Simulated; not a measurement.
Start of a relaxation of (CaS)7/(LiBr)7 rock salt (110) superlattice on LiBr:

```yaml
crystal:
  lattice:
    - [3.89616, 0.00000, 0.00000]
    - [0.00000, 5.51000, 0.00000]
    - [0.00000, 0.00000, 28.15664]
  atoms:
    - { symbol: Ca, position: [0.00000, 0.00000, 0.00000] }
    - { symbol: S, position: [0.00000, 0.50000, 0.00000] }
    - { symbol: Ca, position: [0.50000, 0.50000, 0.07367] }
    - { symbol: S, position: [0.50000, 0.00000, 0.07367] }
    - { symbol: Ca, position: [0.00000, 0.00000, 0.14734] }
    - { symbol: S, position: [0.00000, 0.50000, 0.14734] }
    - { symbol: Ca, position: [0.50000, 0.50000, 0.22101] }
    - { symbol: S, position: [0.50000, 0.00000, 0.22101] }
    - { symbol: Ca, position: [0.00000, 0.00000, 0.29468] }
    - { symbol: S, position: [0.00000, 0.50000, 0.29468] }
    - { symbol: Ca, position: [0.50000, 0.50000, 0.36835] }
    - { symbol: S, position: [0.50000, 0.00000, 0.36835] }
    - { symbol: Ca, position: [0.00000, 0.00000, 0.44202] }
    - { symbol: S, position: [0.00000, 0.50000, 0.44202] }
    - { symbol: Li, position: [0.50000, 0.50000, 0.51345] }
    - { symbol: Br, position: [0.50000, 0.00000, 0.51345] }
    - { symbol: Li, position: [0.00000, 0.00000, 0.58264] }
    - { symbol: Br, position: [0.00000, 0.50000, 0.58264] }
    - { symbol: Li, position: [0.50000, 0.50000, 0.65182] }
    - { symbol: Br, position: [0.50000, 0.00000, 0.65182] }
    - { symbol: Li, position: [0.00000, 0.00000, 0.72101] }
    - { symbol: Br, position: [0.00000, 0.50000, 0.72101] }
    - { symbol: Li, position: [0.50000, 0.50000, 0.79020] }
    - { symbol: Br, position: [0.50000, 0.00000, 0.79020] }
    - { symbol: Li, position: [0.00000, 0.00000, 0.85938] }
    - { symbol: Br, position: [0.00000, 0.50000, 0.85938] }
    - { symbol: Li, position: [0.50000, 0.50000, 0.92857] }
    - { symbol: Br, position: [0.50000, 0.00000, 0.92857] }
```

These are PBE (plane waves to 420 eV, PAW) values and carry that method's errors. Scalar-relativistic, without spin–orbit coupling. Its k-point mesh 6×5×1, Fermi–Dirac width 0.01 eV.

Held fixed: cell quantities a, b, angles; free forces relaxed under 0.02 eV/Å.

**Question.** What does it relax into, and how much energy is released?

**Answer.** The energy falls by 0.471 eV, and the end has space group Pmmm, which the start had and the run cannot lower.

```yaml
crystal:
  lattice:
    - [3.89616, 0.00000, 0.00000]
    - [0.00000, 5.51000, 0.00000]
    - [0.00000, 0.00000, 28.29762]
  atoms:
    - { symbol: Ca, position: [0.00000, 0.00000, 0.00457] }
    - { symbol: S, position: [0.00000, 0.50000, 0.00134] }
    - { symbol: Ca, position: [0.50000, 0.50000, 0.07381] }
    - { symbol: S, position: [0.50000, 0.00000, 0.07518] }
    - { symbol: Ca, position: [0.00000, 0.00000, 0.14844] }
    - { symbol: S, position: [0.00000, 0.50000, 0.14791] }
    - { symbol: Ca, position: [0.50000, 0.50000, 0.22101] }
    - { symbol: S, position: [0.50000, 0.00000, 0.22101] }
    - { symbol: Ca, position: [0.00000, 0.00000, 0.29358] }
    - { symbol: S, position: [0.00000, 0.50000, 0.29411] }
    - { symbol: Ca, position: [0.50000, 0.50000, 0.36821] }
    - { symbol: S, position: [0.50000, 0.00000, 0.36684] }
    - { symbol: Ca, position: [0.00000, 0.00000, 0.43744] }
    - { symbol: S, position: [0.00000, 0.50000, 0.44068] }
    - { symbol: Li, position: [0.50000, 0.50000, 0.49917] }
    - { symbol: Br, position: [0.50000, 0.00000, 0.51542] }
    - { symbol: Li, position: [0.00000, 0.00000, 0.58860] }
    - { symbol: Br, position: [0.00000, 0.50000, 0.58252] }
    - { symbol: Li, position: [0.50000, 0.50000, 0.64947] }
    - { symbol: Br, position: [0.50000, 0.00000, 0.65248] }
    - { symbol: Li, position: [0.00000, 0.00000, 0.72101] }
    - { symbol: Br, position: [0.00000, 0.50000, 0.72101] }
    - { symbol: Li, position: [0.50000, 0.50000, 0.79254] }
    - { symbol: Br, position: [0.50000, 0.00000, 0.78954] }
    - { symbol: Li, position: [0.00000, 0.00000, 0.85342] }
    - { symbol: Br, position: [0.00000, 0.50000, 0.85950] }
    - { symbol: Li, position: [0.50000, 0.50000, 0.94285] }
    - { symbol: Br, position: [0.50000, 0.00000, 0.92660] }
```
